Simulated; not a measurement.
```
CELL_PARAMETERS angstrom
      3.89453     0.00000     0.00000
      0.00000     3.89453     0.00000
      0.00000     0.00000    17.61496
ATOMIC_POSITIONS crystal
  Mg 0.00000 0.00000 0.00000
  Se 0.50000 0.50000 0.00000
  Cd 0.50000 0.50000 0.16455
  Se 0.00000 0.00000 0.16150
  Cd 0.00000 0.00000 0.33183
  Se 0.50000 0.50000 0.33148
  Cd 0.50000 0.50000 0.50000
  Se 0.00000 0.00000 0.50000
  Cd 0.00000 0.00000 0.66817
  Se 0.50000 0.50000 0.66852
  Cd 0.50000 0.50000 0.83545
  Se 0.00000 0.00000 0.83850
```

Level of theory: PBE (plane waves to 420 eV, PAW). No spin–orbit coupling; PBE gaps are too small against experiment. Its k-point mesh 8×8×2, Fermi–Dirac width 0.01 eV.

**Question.** This cell holds two materials in layers. Name them, and give its gap.

**Answer.** A (001) superlattice of 1 layers of MgSe and 5 of CdSe (both in the rock salt type), in-plane lattice that of MgSe; the cell holds Mg1Se6Cd5 (CdSe held in this type, which need not be the stable form).
The strain of bulk CdSe held on this lattice, in plane and along the normal comes out as -4.00 %, then +3.47 % and the PBE gap of the superlattice over the mesh and listed points off it is closed, bands overlapping by 0.7 eV, a closing that PBE's small gaps can cause.
